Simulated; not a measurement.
CrI3: pressure series

Consider CrI$_{3}$ in the BiI3 type structure (space group R-3, No. 148; ferromagnetic; layered, stacked along the Cartesian z axis).

CrI$_{3}$ is taken in the trigonal space group R-3, hexagonal axes (No. 148), Pearson symbol hR8. Conventional cell: a = b = 6.6557 Å, c = 18.6228 Å, α = β = 90.00°, γ = 120.00°. Cr on 6c has 6 I at 2.667 Å (octahedral). I on 18f is coordinated by 2 Cr at 2.667 Å (bent). (Neighbours: up to the widest gap in distance over summed covalent radii, below 1.35, at either atom; cation-cation and far metal-metal contacts left out.)
(The calculation used a cell of 8 atoms; values per cell refer to that cell.)

Cell and atoms are relaxed at each pressure.

Method: PBEsol-D3(BJ), PAW, cutoff 420 eV, no spin-orbit coupling.

| variant | volume per atom | band gap | c/a ratio | gap character |
|---|---|---|---|---|
| base | 29.77 Å³ | 0.94 eV | 2.798 | indirect, k = (0.167, 0.167, -1/3) in the run's primitive reciprocal basis → T |
| pressure 0.3 GPa | 29.42 Å³ | 0.92 eV | 2.792 | indirect, Γ → T |
| pressure 0.7 GPa | 29.01 Å³ | 0.88 eV | 2.784 | indirect, Γ → T |
| pressure 1.5 GPa | 28.29 Å³ | 0.81 eV | 2.773 | indirect, Γ → T |
| pressure 3 GPa | 27.22 Å³ | 0.69 eV | 2.761 | indirect, Γ → k = (0.167, -1/2, -1/2) in the run's primitive reciprocal basis |
| pressure 5 GPa | 26.14 Å³ | 0.58 eV | 2.752 | indirect, Γ → k = (0.167, -1/2, -1/2) in the run's primitive reciprocal basis |

Other magnetic orders, which the real material may have, were not ruled out. Spin-orbit coupling, missing from the scalar runs, can matter with I. Load acts through the strain it causes; cell and atoms are relaxed under it. Whether these cells are dynamically stable was not tested. Competing high-pressure phases were not computed. Where the two band edges lie in opposite spin channels, the gap is a spin-flip gap. The D3 term's C6 switches between coordination references near this geometry, which can add small steps to energies.
